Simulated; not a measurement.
# Al4C3 (R-3m, No. 166): bulk modulus by level of theory

No measured value is used here.

```json
[
 {"level (code)": "LDA", "value (GPa)": "173", "cell (Å³/atom)": "11.20"},
 {"level (code)": "BLYP", "value (GPa)": "…", "cell (Å³/atom)": "11.85"},
 {"level (code)": "PBEsol", "value (GPa)": "165", "cell (Å³/atom)": "11.48"},
 {"level (code)": "PBEsol-D3(BJ)", "value (GPa)": "172", "cell (Å³/atom)": "11.24"},
 {"level (code)": "rVV10", "value (GPa)": "…", "cell (Å³/atom)": "11.72"},
 {"level (code)": "r²SCAN", "value (GPa)": "171", "cell (Å³/atom)": "11.46"},
 {"level (code)": "r²SCAN-D4", "value (GPa)": "174", "cell (Å³/atom)": "11.37"}
]
```

Complete the blanks.


- BLYP, value (GPa): 150
- rVV10, value (GPa): 154

Each level is taken at its own relaxed cell. Cutoffs differ between the levels. The program's density-functional and Hartree–Fock values are scalar-relativistic unless marked +SOC, with PAW data made under PBE.
